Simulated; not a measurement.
Base system: Cu in the fcc (Cu type) structure (space group Fm-3m, No. 225; a = 3.564 Å).

The other end (x = 1) is Al in the fcc (Cu type) structure (space group Fm-3m, No. 225): 16.17 Å³/atom, gap zero.

The values are results of PBEsol, no SOC, not measurements.

Before the change:

* **Band gap**: zero

The change: Al replaces 75.0 % of the Cu, ordered in a cell of 4 atoms (starting symmetry P4/mmm) and fully relaxed.

Tabulated Pauling electronegativity and covalent radius: Cu 1.90, 1.32 Å; Al 1.61, 1.21 Å.

Starting cell:

```
CELL_PARAMETERS angstrom
      0.00000    -1.95562    -1.95562
      0.00000    -1.95562     1.95562
     -7.82248     0.00000     0.00000
ATOMIC_POSITIONS crystal
  Cu 0.00000 0.00000 0.00000
  Al 0.50000 0.50000 0.75000
  Al 0.00000 0.00000 0.50000
  Al 0.50000 0.50000 0.25000
```

Problem. Predict the new mixing energy.

Solution. The mixing energy comes out as -0.10 eV/atom (to 0.01 eV only: unlike meshes or grids).

Problem. Estimate the effect on the band gap.

Solution. The band gap is still zero.

These are small ordered cells, not random alloys; other orderings at the same x differ. No phonon test of stability was made. All final runs are without spin polarisation.
